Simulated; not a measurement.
Results of PBE-D3(BJ) (plane waves, PAW) for WO₃ (P4/nmm, No. 129; high-temperature phase).

Numerical settings: plane-wave cutoff 520 eV, no spin polarisation, scalar-relativistic PAW data made under PBE.

Computed at the level's own relaxed cell.

Problem. What does this level give for the lattice parameter a and lattice parameter c?

Solution. 
* **lattice parameter a**: 5.326 Å
* **lattice parameter c**: 4.010 Å

Note: a distance lies near a switch of the dispersion term, which can move the cell; held by symmetry at 0 K, a high-temperature phase can be a saddle point.

Spin–orbit coupling is not included.

The result took about 2.7 core-minutes (a rough figure).
